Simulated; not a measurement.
**Convergence series on HfO2 (P2_12_12, 12 atoms in the cell)**

```
HfO2
1.0
    5.00716     0.00000     0.00000
    0.00000     5.09050     0.00000
    0.00000     0.00000     4.82045
Hf O
4 8
Direct
  0.27741   0.28180   0.72793
  0.72259   0.71820   0.72793
  0.77741   0.21820   0.27207
  0.22259   0.78180   0.27207
  0.50000   0.50000   0.42438
  0.00000   0.00000   0.57562
  0.50000   0.00000   0.51095
  0.00000   0.50000   0.48905
  0.31318   0.66365   0.89547
  0.68682   0.33635   0.89547
  0.81318   0.83635   0.10453
  0.18682   0.16365   0.10453
```

Method of the run: PBE0, default PAW files made with PBE (plane waves).

The starting cell comes from a database of computed structures (which also holds hypothetical and non-ambient phases and stackings), without a prior relaxation at this level. Its lattice was rescaled by a random factor within 2.5 % of one. Spin-orbit coupling is off. In the base run, with a pressure of about 18 GPa the cell is away from its equilibrium volume at this level. The program's pressure includes its estimate of the finite-basis (Pulay) stress.

Held fixed: basis.ecutwfc = 30.9 Ry; hamiltonian.xc = pbe0; hamiltonian.pseudopotentials = {kind: paw} (the program's default PAW files); scf.occupations.method = fixed.

One setting was refined from run 1 to run 4; energies are per atom, relative to the last run.

```csv
run,ΔF (meV/atom),pressure (GPa),largest force (eV/Å),gap (eV),iterations
1,187.4,21.61,1.163,6.466,20
2,5.0,17.68,0.443,6.445,19
3,3.2,17.63,0.454,6.672,19
4,0.00,17.57,0.468,6.664,19
```

Task: Which keyword was swept?

Result: Several could match; the one computed here: kpoints.mp_grid.grid, over 1 1 2, 2 2 2, 2 2 3, 3 3 3. The gaps are read only at each mesh's own k-points. Two divisions along c include the zone boundary in that direction and three miss it, so the larger gaps of runs 3 and 4 are no sign of a better converged gap.

Keys are those of the program.
